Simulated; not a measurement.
## A cell of 60 Å² of the (100) surface of silicon (p(2x2) alternately buckled dimers; a constructed slab, bottom: monofluoride dimers), relaxed from a rattled start

Method: PBE (plane waves to 420 eV, PAW).

Model: 36-atom slab, 11.1 Å thick at the start with caps and adatoms (thin: gaps and levels are the slab's own), 3x3x1 mesh, Fermi-Dirac 0.01 eV, dipole correction, 4 atoms held, the rest relaxed from random displacements of up to 0.17 Å off their final sites, which set the energy released; no symmetry held; no spin, no spin-orbit, no U.

```yaml
energy_released_by_relaxation: 1.25 eV
energy_gained_against_the_symmetric_clean_supercell: 0.000 eV
cost: around 11 core-minutes (rough)
```
